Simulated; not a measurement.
Defect migration in zinc-blende AlP: interstitial Li, charge state +1. The step: one Li atom jumps by itself; the atom moves 2.39 Å along (0.25, 0.25, -0.25) of the unit cell; the moving atom starts with neighbours 6 Al at 2.82; 4 P at 2.40 Å and ends with 4 Al at 2.54; 6 P at 2.72 Å. A PBE band (plane-wave PAW, a 2×2×2 k-point mesh shifted by half a step, 64 host sites, 22 SCF runs with any check of the saddle's order, static, no finite-size correction) gives a forward barrier of 0.75 eV. The saddle point's order was not checked, and it lies on a symmetry element of the cell, where a band can be held. The charge state is imposed; whether it is stable for some Fermi level was not computed. Sites that were not tried may lie lower.

Single points at the band's start and saddle point can refine it. Rough cost of one point, in units of the band's mean SCF on the same machine:

```json
[
 {"Level": "PBE, a 3×3×3 k-point mesh shifted by half a step", "Cost of one point": "under 2"},
 {"Level": "r2SCAN at 500 eV, a 2×2×2 k-point mesh shifted by half a step", "Cost of one point": "under 2"}
]
```

### Question
Which of these move the barrier by more than 0.1 eV, and how far does each move it?

### Answer
Not one does. PBE, a 3×3×3 k-point mesh shifted by half a step: 0.00 eV; r2SCAN at 500 eV, a 2×2×2 k-point mesh shifted by half a step: +0.06 eV. Each functional is compared with PBE at the same k-points.

The program is a code for electronic structure.
